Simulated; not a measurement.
Subject: the formation energy of NaP4 (Imm2) from the elements. Reaction: 4 P (black phosphorus) + Na (bcc) → NaP4 (Imm2). The sign is products less reactants. The value is per atom of the solid.

NaP4 (Imm2), 5 atoms in the cell; this is a structure built by hand that this text hasn't matched to a measured one, k-point mesh 10×8×6 on the run's own vectors.
```
NaP4
1.0
    3.23761    -0.00115     0.00113
   -0.00159     4.49793    -0.81165
   -1.61669    -1.10071     6.79931
P Na
4 1
Direct
  0.80327   0.98482   0.66621
  0.63576   0.98316   0.33270
  0.13660   0.31800   0.33382
  0.30351   0.65105   0.66729
  0.47086   0.41298   0.99999
```

P (black phosphorus, Cmce), 4 atoms in the cell, k-point mesh 10×8×10 on the run's own vectors. Conventional cell: a = 3.3227 Å, b = 10.1944 Å, c = 4.1607 Å, α = β = γ = 90.00°.

Na (bcc, Im-3m), 1 atom in the cell, k-point mesh 20×20×20 on the run's own vectors. Conventional cell: a = 4.083 Å, b = 4.083 Å, c = 4.083 Å, α = 90.00°, β = 90.00°, γ = 90.00°.

Computed with an electronic-structure code (plane waves, PAW), the program's default PAW set, cutoff 420 eV, 500 eV for r2SCAN. The structures are at rest with PBE+D3(BJ); other levels are single points on them. Neutral cells; Fermi-Dirac smearing of at most 0.10 eV in the solids, energies taken to zero width. The lattices are those relaxed with PBE+D3(BJ), so at other levels the solids can be strained, which adds to the spread. A dispersion term (D3(BJ), or D4 for r2SCAN) was computed beside these levels and is taken off wherever the name lacks it. No zero-point or thermal terms. Cells are local rest points, mostly with their start's symmetry.

Task: Predict the value from PBE+D3(BJ).

Result: -0.15 eV/atom, for 4 P (black phosphorus) + Na (bcc) → NaP4 (Imm2).

Task: List the value at the remaining levels and say how far they part.

Result: 
```tsv
Functional	value (eV/atom)	less PBE+D3(BJ)
r2SCAN	-0.19	-0.04
r2SCAN+D4	-0.17	-0.02
```

The levels shown span 0.04 eV/atom, from r2SCAN (-0.19) to PBE+D3(BJ) (-0.15).

The program is a first-principles code.
